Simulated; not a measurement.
The reference is NaI in the rock salt structure (space group Fm-3m, No. 225; a = 6.402 Å). Axes: x, y, z lie along the cube axes.

Computed with PBEsol, no SOC.

Base values:

The electron mass is 0.26 mₑ (at Γ).

Modification: biaxial strain −2.50 %, plane normal [001], relaxed out of plane (Cartesian); in-plane vectors clamped, the third vector and the atoms free.

Question: Predict the new electron mass, out-of-plane strain and energy relative to the base.

Answer: The electron mass becomes 0.25 mₑ (at Γ) (base: 0.26 mₑ (at Γ)); the out-of-plane strain is +1.12 %; the energy increases by 5.9 meV/atom.

With I present, leaving out spin-orbit coupling can change the band edges. The levels and masses belong to the bands next to the band gap. Masses are band curvatures over ±0.01 Å⁻¹ around the edge. No phonon test of stability was made.
